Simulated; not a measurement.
The structure below was relaxed with PBE, PAW, 420 eV (no spin-orbit coupling).

Space group F-43m (No. 216); a = 6.041 Å, b = 6.041 Å, c = 6.041 Å, α = 90.00°, β = 90.00°, γ = 90.00°

```json
[
 {"atom": "Se", "site": "4c", "symmetry": "-43m", "x": "0.2500", "y": "0.2500", "z": "0.2500"},
 {"atom": "Al", "site": "4a", "symmetry": "-43m", "x": "0.0000", "y": "0.0000", "z": "0.0000"}
]
```

Problem. Write out a cell with all atoms.

Solution. 
```cif
data_Al4Se4
_chemical_formula_sum 'Se4 Al4'
_space_group_name_H-M_alt 'P 1'
_space_group_IT_number 1
_cell_length_a 6.04100
_cell_length_b 6.04100
_cell_length_c 6.04100
_cell_angle_alpha 90.000
_cell_angle_beta 90.000
_cell_angle_gamma 90.000
loop_
_space_group_symop_operation_xyz
  'x, y, z'
loop_
_atom_site_label
_atom_site_type_symbol
_atom_site_fract_x
_atom_site_fract_y
_atom_site_fract_z
_atom_site_occupancy
Se1 Se 0.25000 0.25000 0.25000 1
Al1 Al 0.00000 0.00000 0.00000 1
Se2 Se 0.25000 0.75000 0.75000 1
Al2 Al 0.00000 0.50000 0.50000 1
Se3 Se 0.75000 0.25000 0.75000 1
Al3 Al 0.50000 0.00000 0.50000 1
Se4 Se 0.75000 0.75000 0.25000 1
Al4 Al 0.50000 0.50000 0.00000 1
```
This is the conventional cell.

Stability against distortions was not tested. The final runs are not spin-polarised. An odd electron count without spin: AlSe. The cell was made from ZnSe by this change: Zn → Al; the result is a hypothetical phase, not in the database extracts checked.
